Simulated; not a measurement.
A frame of ab initio MD of a melt of Si34O77 on silicon (111) on one leg of its quench (3300 K at the leg's start), 772 fs into this leg, kinetic temperature 2783 K, at a set volume with crystal atoms held. The leg lasts 0.8 ps and starts with fresh velocities, so the frame isn't in equilibrium. It is a model cell: composition and starting density were chosen by hand.

```
CELL_PARAMETERS angstrom
     11.60360     0.00000     0.00000
      0.00000    13.39870     0.00000
      0.00000     0.00000    19.84477
ATOMIC_POSITIONS crystal
  Si 0.16667 0.08337 0.01512
  Si 0.00000 0.33332 0.01512
  Si 0.16667 0.58334 0.01512
  Si 0.00000 0.83336 0.01512
  Si 0.50002 0.08337 0.01512
  Si 0.33334 0.33332 0.01512
  Si 0.50002 0.58334 0.01512
  Si 0.33334 0.83336 0.01512
  Si 0.83336 0.08337 0.01512
  Si 0.66669 0.33332 0.01512
  Si 0.83336 0.58334 0.01512
  Si 0.66669 0.83336 0.01512
  Si 0.00000 0.00000 0.05493
  Si 0.16667 0.25002 0.05493
  Si 0.00000 0.49997 0.05493
  Si 0.16667 0.75000 0.05493
  Si 0.33334 0.00000 0.05493
  Si 0.50002 0.25002 0.05493
  Si 0.33334 0.49997 0.05493
  Si 0.50002 0.75000 0.05493
  Si 0.66669 0.00000 0.05493
  Si 0.83336 0.25002 0.05493
  Si 0.66669 0.49997 0.05493
  Si 0.83336 0.75000 0.05493
  Si 0.00000 0.00000 0.17425
  Si 0.16667 0.25002 0.17425
  Si 0.00000 0.49997 0.17425
  Si 0.16667 0.75000 0.17425
  Si 0.33334 0.00000 0.17425
  Si 0.50002 0.25002 0.17425
  Si 0.33334 0.49997 0.17425
  Si 0.50002 0.75000 0.17425
  Si 0.66669 0.00000 0.17425
  Si 0.83336 0.25002 0.17425
  Si 0.66669 0.49997 0.17425
  Si 0.83336 0.75000 0.17425
  Si 0.00000 0.16666 0.21406
  Si 0.16667 0.41668 0.21406
  Si 0.00000 0.66663 0.21406
  Si 0.16667 0.91666 0.21406
  Si 0.33334 0.16666 0.21406
  Si 0.50002 0.41668 0.21406
  Si 0.33334 0.66663 0.21406
  Si 0.50002 0.91666 0.21406
  Si 0.66669 0.16666 0.21406
  Si 0.83336 0.41668 0.21406
  Si 0.66669 0.66663 0.21406
  Si 0.83336 0.91666 0.21406
  Si 0.00000 0.16666 0.33339
  Si 0.16667 0.41668 0.33339
  Si 0.00000 0.66663 0.33339
  Si 0.16667 0.91666 0.33339
  Si 0.33334 0.16666 0.33339
  Si 0.50002 0.41668 0.33339
  Si 0.33334 0.66663 0.33339
  Si 0.50002 0.91666 0.33339
  Si 0.66669 0.16666 0.33339
  Si 0.83336 0.41668 0.33339
  Si 0.66669 0.66663 0.33339
  Si 0.83336 0.91666 0.33339
  Si 0.16667 0.08337 0.37320
  Si 0.00000 0.33332 0.37320
  Si 0.16667 0.58334 0.37320
  Si 0.00000 0.83336 0.37320
  Si 0.50002 0.08337 0.37320
  Si 0.33334 0.33332 0.37320
  Si 0.50002 0.58334 0.37320
  Si 0.33334 0.83336 0.37320
  Si 0.83336 0.08337 0.37320
  Si 0.66669 0.33332 0.37320
  Si 0.83336 0.58334 0.37320
  Si 0.66669 0.83336 0.37320
  Si 0.03497 0.85781 0.86499
  Si 0.69087 0.86273 0.53956
  Si 0.35873 0.67286 0.90794
  Si 0.18948 0.20231 0.64836
  Si 0.80364 0.55918 0.86546
  Si 0.69757 0.34913 0.87261
  Si 0.07433 0.97604 0.49689
  Si 0.14075 0.56363 0.74244
  Si 0.33146 0.71900 0.75174
  Si 0.32308 0.65348 0.48588
  Si 0.47368 0.36935 0.51699
  Si 0.05232 0.44260 0.48801
  Si 0.83130 0.01593 0.55190
  Si 0.83096 0.04483 0.69491
  Si 0.81227 0.70998 0.60201
  Si 0.31313 0.93641 0.53016
  Si 0.76535 0.93020 0.89974
  Si 0.53519 0.95930 0.88891
  Si 0.02219 0.86034 0.67126
  Si 0.07196 0.39030 0.64651
  Si 0.18962 0.16324 0.86287
  Si 0.83706 0.55501 0.49948
  Si 0.62388 0.25113 0.73722
  Si 0.63814 0.90047 0.64563
  Si 0.52198 0.41125 0.82956
  Si 0.01089 0.21563 0.53635
  Si 0.26794 0.96378 0.80111
  Si 0.39265 0.89509 0.67905
  Si 0.11796 0.35288 0.81334
  Si 0.60271 0.13917 0.51527
  Si 0.40104 0.12301 0.58328
  Si 0.02247 0.16258 0.75946
  Si 0.98220 0.44710 0.86731
  Si 0.92012 0.69338 0.76223
  O  0.79557 0.10053 0.62282
  O  0.24520 0.63673 0.72022
  O  0.40090 0.23350 0.54584
  O  0.71261 0.30106 0.93774
  O  0.26618 0.07332 0.84122
  O  0.88742 0.12406 0.74596
  O  0.27555 0.79838 0.79720
  O  0.78149 0.61844 0.94103
  O  0.17450 0.15289 0.94913
  O  0.51133 0.05533 0.94286
  O  0.68229 0.97721 0.84635
  O  0.51327 0.93216 0.64717
  O  0.62203 0.28174 0.48635
  O  0.87864 0.68912 0.68026
  O  0.22678 0.27290 0.81725
  O  0.01268 0.59894 0.76887
  O  0.17746 0.45524 0.77587
  O  0.98333 0.05118 0.53092
  O  0.73146 0.60868 0.60081
  O  0.00473 0.94466 0.43755
  O  0.14931 0.20419 0.56726
  O  0.16163 0.06420 0.45034
  O  0.72936 0.62353 0.06964
  O  0.69642 0.25768 0.82024
  O  0.84245 0.80998 0.55792
  O  0.52202 0.09665 0.45474
  O  0.40724 0.43531 0.85696
  O  0.29956 0.97243 0.72013
  O  0.59855 0.88440 0.27470
  O  0.31981 0.12654 0.65533
  O  0.55390 0.14378 0.59840
  O  0.97885 0.33233 0.47046
  O  0.43407 0.77035 0.69696
  O  0.24245 0.61696 0.94402
  O  0.18688 0.95468 0.13834
  O  0.83128 0.04083 0.93715
  O  0.92565 0.94829 0.68593
  O  0.71223 0.52279 0.49277
  O  0.97205 0.55552 0.88251
  O  0.98024 0.78197 0.78446
  O  0.50951 0.62388 0.93446
  O  0.08943 0.83677 0.94165
  O  0.37732 0.90221 0.46606
  O  0.88704 0.86415 0.87653
  O  0.16440 0.30561 0.68566
  O  0.44261 0.28412 0.97438
  O  0.54685 0.33370 0.74865
  O  0.14752 0.93288 0.82734
  O  0.69823 0.00953 0.69438
  O  0.06190 0.13147 0.83784
  O  0.73234 0.81997 0.66975
  O  0.72391 0.08620 0.48203
  O  0.63810 0.47357 0.85629
  O  0.06517 0.85609 0.30034
  O  0.16296 0.94918 0.55472
  O  0.33972 0.88000 0.60200
  O  0.64631 0.20288 0.05544
  O  0.01403 0.33283 0.92694
  O  0.25186 0.56204 0.44052
  O  0.65987 0.84615 0.92944
  O  0.35709 0.66582 0.82265
  O  0.81250 0.43105 0.85694
  O  0.82102 0.65510 0.81237
  O  0.40362 0.94969 0.82193
  O  0.07851 0.60000 0.27626
  O  0.10447 0.13046 0.69915
  O  0.35708 0.05311 0.52329
  O  0.01641 0.28178 0.76883
  O  0.35559 0.30569 0.45784
  O  0.35870 0.77521 0.94930
  O  0.14482 0.43753 0.54780
  O  0.94463 0.52129 0.53377
  O  0.64418 0.84941 0.46683
  O  0.45812 0.61371 0.45276
  O  0.96168 0.32971 0.61968
  O  0.11282 0.50901 0.66219
  O  0.29475 0.43193 0.97413
```

The numbers are results of PBE, scalar-relativistic without spin-orbit coupling (plane waves to 420 eV, PAW), not measurements. Sampling: the zone centre alone; Fermi-Dirac width 0.1 eV; no spin polarisation. One k-point is coarse where levels lie close to the Fermi energy, as here: forces can move by some tenths of an eV/Å on a denser mesh.

### Question
Give the forces on the atoms.

### Answer

| atom | Fx | Fy | Fz |
|---|---|---|---|
| Si1 | 0.08 | -0.13 | 2.15 |
| Si2 | 0.54 | -0.11 | -1.30 |
| Si3 | 1.85 | 1.49 | -0.04 |
| Si4 | 1.48 | 0.07 | 0.53 |
| Si5 | -0.71 | 0.33 | 7.57 |
| Si6 | -1.41 | -0.27 | -0.37 |
| Si7 | -0.10 | 0.70 | -0.42 |
| Si8 | -0.36 | 0.63 | 3.95 |
| Si9 | -0.06 | -0.98 | 0.78 |
| Si10 | 1.63 | -0.86 | 1.51 |
| Si11 | 0.67 | 0.31 | 0.21 |
| Si12 | -0.15 | -0.24 | 1.31 |
| Si13 | -0.22 | 0.45 | -0.05 |
| Si14 | -0.02 | -0.20 | 1.18 |
| Si15 | -0.26 | -0.50 | -0.71 |
| Si16 | -0.57 | 0.19 | 1.38 |
| Si17 | 0.42 | 0.28 | -0.66 |
| Si18 | 1.10 | -1.42 | 0.09 |
| Si19 | -0.23 | 0.50 | -0.76 |
| Si20 | 0.28 | 0.03 | 1.58 |
| Si21 | 0.11 | 0.19 | 1.17 |
| Si22 | 0.63 | 0.12 | 0.45 |
| Si23 | -0.89 | 0.13 | 0.65 |
| Si24 | 0.12 | 0.70 | -0.38 |
| Si25 | -0.72 | 0.21 | 0.37 |
| Si26 | 0.00 | 0.30 | 0.06 |
| Si27 | -0.29 | 0.14 | -0.55 |
| Si28 | -0.18 | -0.39 | -0.15 |
| Si29 | 0.37 | 0.84 | -1.13 |
| Si30 | -0.43 | 0.09 | 0.42 |
| Si31 | -0.05 | -0.24 | 0.47 |
| Si32 | -0.27 | -0.01 | -0.55 |
| Si33 | -0.03 | 0.46 | -0.86 |
| Si34 | 0.17 | -0.18 | -0.07 |
| Si35 | -0.33 | -0.65 | 0.25 |
| Si36 | -0.04 | 0.44 | 0.34 |
| Si37 | -0.15 | 0.14 | -0.13 |
| Si38 | 0.04 | -0.29 | -0.02 |
| Si39 | 0.79 | -0.36 | -1.79 |
| Si40 | -1.53 | -2.11 | 1.61 |
| Si41 | -0.24 | -0.03 | 0.13 |
| Si42 | 0.20 | 0.09 | 0.15 |
| Si43 | 0.02 | 0.42 | -0.15 |
| Si44 | 0.03 | -0.82 | -1.86 |
| Si45 | 0.24 | 0.00 | -0.14 |
| Si46 | -0.12 | -0.18 | -0.31 |
| Si47 | -0.13 | 0.10 | 0.02 |
| Si48 | -0.35 | 0.05 | -0.03 |
| Si49 | 0.04 | -0.06 | 0.48 |
| Si50 | -0.15 | 0.06 | 0.26 |
| Si51 | -0.61 | -0.97 | 2.56 |
| Si52 | 5.57 | 3.21 | 0.84 |
| Si53 | -0.11 | -0.12 | -0.01 |
| Si54 | -0.20 | -0.06 | 0.26 |
| Si55 | -0.08 | -0.15 | -1.39 |
| Si56 | -0.51 | 0.55 | 2.47 |
| Si57 | 0.05 | -0.05 | -0.24 |
| Si58 | 0.22 | 0.12 | 0.56 |
| Si59 | 0.02 | -0.16 | 0.43 |
| Si60 | -0.66 | -0.06 | 0.60 |
| Si61 | -0.03 | 0.31 | -2.94 |
| Si62 | -0.30 | 0.10 | 0.77 |
| Si63 | 0.66 | -0.74 | 0.30 |
| Si64 | -2.85 | 0.37 | 2.16 |
| Si65 | 0.38 | 0.51 | 0.20 |
| Si66 | 0.67 | -0.64 | 2.08 |
| Si67 | -0.80 | 0.60 | 0.90 |
| Si68 | 0.44 | 0.78 | 1.30 |
| Si69 | -0.69 | 0.10 | -0.40 |
| Si70 | -0.70 | -0.98 | 1.31 |
| Si71 | 0.12 | 0.15 | 0.98 |
| Si72 | -0.79 | 0.53 | 1.87 |
| Si73 | 0.34 | 0.91 | -2.34 |
| Si74 | 3.41 | 1.19 | 0.75 |
| Si75 | 1.04 | -2.91 | -1.94 |
| Si76 | 1.38 | -3.63 | -0.23 |
| Si77 | 0.79 | 2.74 | 1.34 |
| Si78 | 0.52 | 3.37 | -7.88 |
| Si79 | 4.17 | 5.21 | 1.52 |
| Si80 | -0.88 | -2.88 | -3.26 |
| Si81 | 1.37 | 1.06 | -0.33 |
| Si82 | 1.45 | -1.87 | -1.25 |
| Si83 | -1.29 | -4.80 | -1.02 |
| Si84 | -0.38 | 0.97 | 2.25 |
| Si85 | -1.23 | 3.70 | -0.12 |
| Si86 | -1.46 | -0.02 | -1.59 |
| Si87 | -2.57 | -1.50 | 5.87 |
| Si88 | -1.84 | 1.19 | 3.78 |
| Si89 | 3.67 | 0.47 | 1.16 |
| Si90 | -1.59 | 0.26 | -3.20 |
| Si91 | -1.30 | 0.99 | 0.71 |
| Si92 | 2.06 | 1.33 | -2.09 |
| Si93 | -0.57 | 0.37 | 0.47 |
| Si94 | -4.31 | 1.96 | -2.51 |
| Si95 | 6.76 | -7.35 | -0.30 |
| Si96 | 6.32 | 1.11 | 2.81 |
| Si97 | 1.24 | -1.11 | -2.95 |
| Si98 | 0.33 | 1.12 | 1.64 |
| Si99 | 4.22 | -0.94 | -0.05 |
| Si100 | -1.90 | -1.90 | -0.53 |
| Si101 | -0.40 | 0.82 | -3.13 |
| Si102 | 0.95 | 3.70 | -1.19 |
| Si103 | 0.65 | 5.29 | 1.08 |
| Si104 | -1.91 | 0.19 | 1.73 |
| Si105 | 0.86 | -8.69 | 0.86 |
| Si106 | -3.35 | -8.32 | -5.04 |
| O107 | 3.76 | -0.77 | -4.19 |
| O108 | -0.91 | -0.55 | -0.81 |
| O109 | 0.61 | 0.86 | 1.84 |
| O110 | 0.00 | -2.27 | 7.43 |
| O111 | 1.40 | 0.72 | -0.63 |
| O112 | 0.83 | -0.33 | 0.55 |
| O113 | -3.00 | 5.57 | -0.92 |
| O114 | -0.15 | -1.62 | -2.50 |
| O115 | 0.64 | 1.11 | -4.14 |
| O116 | 0.86 | -1.87 | -8.66 |
| O117 | -3.58 | 0.90 | -0.68 |
| O118 | -2.86 | 1.99 | 1.44 |
| O119 | -1.11 | -0.71 | -0.14 |
| O120 | 1.68 | 1.07 | -0.11 |
| O121 | -0.93 | -1.59 | 3.27 |
| O122 | 1.83 | 0.05 | -1.08 |
| O123 | -0.07 | -0.18 | 1.36 |
| O124 | -3.74 | 0.46 | 2.38 |
| O125 | 2.40 | 3.04 | -1.37 |
| O126 | -3.08 | -5.63 | -5.32 |
| O127 | -1.12 | -0.08 | 0.72 |
| O128 | -0.54 | -0.92 | 3.89 |
| O129 | 0.24 | -0.30 | -0.02 |
| O130 | -0.24 | 0.08 | -1.78 |
| O131 | -0.81 | -1.56 | -1.24 |
| O132 | -0.63 | -0.29 | -0.27 |
| O133 | -3.17 | 0.60 | 0.66 |
| O134 | 0.60 | -1.83 | -1.58 |
| O135 | 0.74 | -0.42 | -0.08 |
| O136 | -1.20 | 2.26 | -2.03 |
| O137 | -0.11 | -2.71 | -2.84 |
| O138 | 1.12 | 0.22 | -1.47 |
| O139 | -2.68 | 0.80 | 1.64 |
| O140 | 0.35 | 0.03 | -1.27 |
| O141 | 2.40 | 2.13 | -2.49 |
| O142 | -1.09 | -2.28 | -1.71 |
| O143 | 1.16 | -0.56 | -0.23 |
| O144 | -2.05 | -1.40 | -1.59 |
| O145 | -2.40 | 3.99 | 2.11 |
| O146 | 5.82 | 9.14 | 3.63 |
| O147 | -3.57 | 0.16 | -0.51 |
| O148 | -1.81 | -0.10 | -1.87 |
| O149 | -0.45 | -3.36 | -4.39 |
| O150 | 0.08 | 1.63 | 0.73 |
| O151 | 0.72 | 2.72 | -2.04 |
| O152 | 0.48 | -0.52 | 0.47 |
| O153 | -6.86 | 9.29 | 2.93 |
| O154 | -7.71 | -2.86 | 2.43 |
| O155 | -1.75 | -3.47 | 1.17 |
| O156 | -1.27 | -0.08 | -1.28 |
| O157 | -1.38 | -0.96 | -0.80 |
| O158 | 1.86 | -0.45 | 2.82 |
| O159 | -1.17 | -0.30 | -0.15 |
| O160 | -1.85 | -1.24 | -2.13 |
| O161 | 1.74 | -1.92 | -0.99 |
| O162 | -0.68 | -0.05 | -0.46 |
| O163 | -0.95 | 1.71 | -1.23 |
| O164 | -1.01 | 2.31 | 0.44 |
| O165 | -0.25 | 1.12 | 1.77 |
| O166 | 1.54 | 0.90 | 0.02 |
| O167 | 3.26 | -4.16 | 5.33 |
| O168 | 4.79 | 0.49 | 0.16 |
| O169 | -2.37 | -1.97 | 1.16 |
| O170 | 5.11 | -0.71 | 2.82 |
| O171 | 0.00 | 0.35 | 0.02 |
| O172 | 0.99 | -0.64 | -1.43 |
| O173 | -0.60 | -1.11 | 2.03 |
| O174 | 0.19 | 2.61 | 1.15 |
| O175 | 0.47 | 3.06 | -2.94 |
| O176 | 0.56 | 0.03 | -4.73 |
| O177 | -0.64 | -1.30 | 0.14 |
| O178 | 5.19 | -2.13 | 1.14 |
| O179 | 0.32 | -1.07 | -2.50 |
| O180 | -0.25 | 0.45 | 0.59 |
| O181 | 0.92 | 0.04 | -0.33 |
| O182 | -1.33 | -1.10 | 1.63 |
| O183 | -0.48 | 0.67 | 0.81 |
(forces in eV/Å)
